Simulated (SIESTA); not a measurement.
**A short convergence ladder for ZnSe (R3m, 2 atoms in the cell)**

```xyz
2
Lattice="0.0000 2.8208 2.8208 2.8208 0.0000 2.8208 2.8208 2.8208 0.0000" Properties=species:S:1:pos:R:3 pbc="T T T"
Zn     0.0289     0.0289     0.0289
Se     1.4104     1.4104     1.4104
```

Base method: LDA PW92, numerical atomic orbitals DZP, PseudoDojo LDA standard norm-conserving potentials (rewritten from UPF to PSML) (SIESTA).

Base settings: XC.functional = LDA; XC.authors = PW92; potentials = PseudoDojo LDA standard; PAO.BasisSize = DZP; PAO.EnergyShift = 0.01 Ry; MeshCutoff = 350 Ry; kgrid.MonkhorstPack = 8 8 8; OccupationFunction = FD; ElectronicTemperature = 10 meV; MaxSCFIterations = 150.

**The width of Fermi-Dirac smearing**

The mesh stays at the base's, so the ladder's end is converged at best in this setting alone.

Only quantities that move along the ladder and can be compared are tabulated.

```csv
ElectronicTemperature,free energy less the last step's (meV/atom),pressure (GPa),largest difference of a force vector from the last step's (eV/Å)
1000 meV,-198.99,0.85,0.029
500 meV,-10.84,-1.81,0.004
200 meV,-0.14,-2.14,0.000
100 meV,0.00,-2.15,0.000
20 meV,0.00,-2.15,0.000
```

Widest ElectronicTemperature that holds the free energy within 2 meV/atom of the last step, with all finer ones: 200 meV; the step before is off by 11 meV/atom.

Widest ElectronicTemperature that holds the forces within 0.005 eV/Å of the last step, with all finer ones: 500 meV; the step before is off by 0.029 eV/Å.

Widest ElectronicTemperature that holds the pressure within 0.2 GPa of the last step, with all finer ones: 200 meV; the step before is off by 0.34 GPa.

On the base run: the starting cell has typed, rounded lattice constants, without a prior relaxation at this level. Its lattice was rescaled by up to half a per cent. One atom was moved a little off its site on purpose. Values carry the incompleteness of an atom-centred basis.
